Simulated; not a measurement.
A computed series for Rh: response to strain

The reference is Rh in the fcc (Cu type) structure (space group Fm-3m, No. 225; a = 3.755 Å; relaxed with 0.1 eV smearing). Axes: x, y, z lie along the cube axes.

Strains are applied to the cell and any free atomic positions relax; under biaxial strain the out-of-plane vector relaxes too.

The values are results of LDA, PAW, 420 eV (no spin-orbit coupling), not measurements.

Candidates:
(a) biaxial strain −2.00 %, plane normal [001], relaxed out of plane
(b) biaxial strain −0.50 %, plane normal [001], relaxed out of plane
(c) biaxial strain −1.50 %, plane normal [001], relaxed out of plane
(d) biaxial strain +2.00 %, plane normal [001], relaxed out of plane
(e) biaxial strain +1.00 %, plane normal [001], relaxed out of plane

**Question.** Order them by out-of-plane strain, lowest first.

**Answer.** (d) biaxial strain +2.00 %, plane normal [001], relaxed out of plane (-1.79 %), (e) biaxial strain +1.00 %, plane normal [001], relaxed out of plane (-0.90 %), (b) biaxial strain −0.50 %, plane normal [001], relaxed out of plane (+0.45 %), (c) biaxial strain −1.50 %, plane normal [001], relaxed out of plane (+1.37 %), (a) biaxial strain −2.00 %, plane normal [001], relaxed out of plane (+1.85 %)

Stability against distortions was not tested. All final runs are without spin polarisation. Rh lies near a magnetic instability that expansion can trigger; it was not tested.
